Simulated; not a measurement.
# Bi_Pb in rock-salt PbS

The numbers are results of PBE, PAW (plane waves to 420 eV), not measurements. Cell: 64 sites, 2×2×2 repeats of a cell of 8 atoms; final energies on a 2×2×2 shifted mesh. Site at the start: the Pb site. Charged cells carry a point-charge image correction with potential alignment at far atoms. Dielectric constants: PBE linear response of the host. Host gap at this level: 0.49 eV. These values are not converged in cell size to better than tenths of an eV.  Spin–orbit coupling is left out, which matters for these heavy elements. Each state is the lowest found from its start.

Formation energies E_f are given with the Fermi level at the valence-band maximum. Chemical conditions: S-rich (Δμ(Pb) = -1.11 eV, Δμ(Bi) = -0.92 eV, bounded by Bi2S3 (Pnma); only phases computed here count, gases as isolated molecules at 0 K). Reference phases: Bi: rhombohedral Bi, Pb: fcc Pb.

Charges with a result: +1, 0, −1. Others weren't obtained, and one of them could lie lower, also by skipping a charge.

```
charge         moment (μB)  point group  largest move off a lattice site (Å)  image correction with alignment (eV)  E_f, S-rich (eV)
------  ------------------  -----------  -----------------------------------  ------------------------------------  ----------------
+1      not spin-polarised          C3v                                 0.18                                  0.03              0.09
0*                quenched            –                                 0.11                                     –                 –
−1*     not spin-polarised            –                                 0.10                                     –                 –
```

* At this level the carrier isn't localised at the defect: at charge 0 electrons occupy the conduction band; at charge −1 electrons occupy the conduction band. Such a state is shallow or no state of the defect, and this cell gives it no level.

Point groups are those of the whole cell at tolerances of 0.03 and 0.1 Å ("near" where only the looser one holds); none is given for unsettled states.

Starting moments that weren't kept: charge 0 began with 1 μB and ended with 0.0.

All states together cost very roughly 2.9 core-hours.
